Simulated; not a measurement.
# Mn3Pt, pressure series

The parent structure is Mn3Pt (space group P6_3/mmc, No. 194; a = 5.153 Å, c = 4.000 Å; non-magnetic; a cell from a computed database, its experimental status unchecked).

Cell and atoms are relaxed at each pressure.

Level of theory: PBEsol, PAW, 420 eV (no SOC), earlier PAW set.

```tsv
pressure (GPa)	volume per atom (Å³/atom)
-2	11.579
-1	11.539
0	11.500
0.3	11.489
0.7	11.474
1.5	?
3	11.388
5	11.316
10	11.148
```

Q: Fit the third-order Birch–Murnaghan form P(V) = (3B₀/2)[(V₀/V)^(7/3) − (V₀/V)^(5/3)]·[1 + (3/4)(B₀′ − 4)((V₀/V)^(2/3) − 1)] (squares taken in P) to the rows shown and predict the withheld row.

A: Least squares on the printed values gives V₀ = 11.500 Å³/atom, B₀ = 298 GPa, B₀′ = 4.8; this predicts 11.443 Å³/atom, and the run gives 11.443 Å³/atom, in agreement.

Load acts through the strain it causes; cell and atoms are relaxed under it. Stability against distortions was not tested. Competing high-pressure phases were not computed. Starting moments died away, wholly or in part, for the base; antiferromagnetic orders were not tried. All final runs are without spin polarisation. Real Mn3Pt is a cubic antiferromagnet with large moments on Mn, which expand and soften the lattice, so the volumes and bulk modulus here describe a hexagonal, non-magnetic model and not the known material.
